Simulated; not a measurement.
hexagonal WC (1 0 0) on cubic SrTiO3 (0 0 1) (film strained to the substrate, faces as cut)

A periodic stack without vacuum, hexagonal WC (1 0 0) on cubic SrTiO3 (0 0 1) (film strained to the substrate, faces as cut): substrate slab Sr3Ti4O11, film W8C8, surface cells [[0, 1], [-1, 0]] and [[-1, 1], [-1, -1]], film strained by -4.7 and -2.2 %, faces OTi/OTi and W/C as cut (like faces can put a slab off its formula).

The start was prepared with a machine-learned potential, and the result is one local minimum, with the in-plane cell held and forces under 0.04 eV/Å; the film can end far from its bulk form.

Level of theory: PBE (plane waves to 420 eV, PAW). No spin–orbit coupling; the runs are not spin-polarised. Its k-point mesh 8×8×1, Fermi–Dirac width 0.05 eV.

- interface area: 15.5 Å²
- period: 25.35 Å
- gaps between the outermost planes at the two interfaces: 2.08 and 2.14 Å
- Ti–W contacts across the interfaces within 1.22 times the sum of covalent radii: 8, mean 3.29 Å
- O–W contacts across the interfaces within 1.22 times the sum of covalent radii: 2, mean 2.08 Å
- C–Ti contacts across the interfaces within 1.22 times the sum of covalent radii: 1, mean 2.14 Å

```xyz
34
Lattice="3.9360 0.0002 -0.1251 0.0002 3.9367 0.0263 -2.1194 0.8248 25.4323" Properties=species:S:1:pos:R:3 pbc="T T T"
Sr    -0.7291     3.9640     2.8393
Ti     1.0930     1.9248     0.8373
O     -0.7207     2.0395     1.1780
O      1.2197     4.0351     1.1295
O      1.3036     2.0442     3.1130
Sr    -0.5505     3.9801     6.9404
Ti     1.3360     2.0089     4.9015
O     -0.5938     2.0340     5.2234
O      1.3761     4.0009     5.1741
O      1.4372     2.0151     7.2129
Sr    -0.4118     3.9574    11.0196
Ti     1.4908     2.0010     9.0018
O     -0.4637     2.0013     9.3184
O      1.5050     3.9696     9.2693
O      1.5694     1.9869    11.3151
Ti     1.6274     1.9741    13.1394
O     -0.3316     1.9721    13.4663
O      1.6371     3.9408    13.4172
W     -0.2648     1.9581    15.5463
W      1.7033     3.9265    15.4974
C     -0.2372     3.9207    16.4204
C      1.7320     1.9519    16.3932
W      0.8044     2.9227    18.1132
W     -1.1685     0.9590    18.1628
C      0.8302     0.9510    18.9820
C     -1.1384     2.9186    19.0555
W      1.8685     3.8916    20.6723
W     -0.1000     1.9236    20.7218
C      1.9001     1.9216    21.5327
C     -0.0754     3.8822    21.6107
W     -0.9986     0.9245    23.3333
W      0.9695     2.8930    23.2837
C     -0.9768     2.8842    24.1295
C      0.9895     0.9195    23.9235
```
